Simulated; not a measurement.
The structure below was relaxed with PBEsol/PAW, no SOC.

```yaml
crystal:
  lattice:
    - [4.85883, 0.00000, 0.00000]
    - [-2.42941, 4.20787, 0.00000]
    - [0.00000, 0.00000, 3.30931]
  atoms:
    - { symbol: Ta, position: [0.00000, 0.00000, 0.00000] }
    - { symbol: Ta, position: [0.33333, 0.66667, 0.50000] }
    - { symbol: Ta, position: [0.66667, 0.33333, 0.50000] }
    - { symbol: O, position: [0.50000, 0.00000, 0.00000] }
    - { symbol: O, position: [0.50000, 0.50000, 0.00000] }
    - { symbol: O, position: [0.00000, 0.50000, 0.00000] }
```

Problem. Find the space group and the Wyckoff positions.

Solution. Space group P6/mmm (No. 191); a = 4.859 Å, b = 4.859 Å, c = 3.309 Å, α = 90.00°, β = 90.00°, γ = 120.00°

```
atom  site  symmetry       x       y       z
----  ----  --------  ------  ------  ------
Ta      1a     6/mmm  0.0000  0.0000  0.0000
Ta      2d      -6m2  0.3333  0.6667  0.5000
O       3f       mmm  0.0000  0.5000  0.0000
```

Problem. Describe the coordination.

Solution. The crystal has 6 atoms in its conventional cell. Cell: a = b = 4.8588 Å, c = 3.3093 Å, α = β = 90.00°, γ = 120.00°. Ta1 is coordinated by 6 O at 2.429 Å. Ta2 is coordinated by 6 O at 2.169 Å. O has 4 Ta at 2.169 Å and 2 Ta at 2.429 Å (octahedral). (Neighbours: up to the widest gap in distance over summed covalent radii, below 1.35, at either atom; cation-cation and far metal-metal contacts left out.)

Stability against distortions was not tested. No Hubbard U is applied, and correlation can decide whether such a compound is a metal. The final runs are not spin-polarised. An odd electron count without spin: TaO. The cell was made from TaN by this change: N → O; the result is a hypothetical phase, not in the database extracts checked. TaO changed shape or symmetry markedly on relaxing and may have left the parent's structure type.
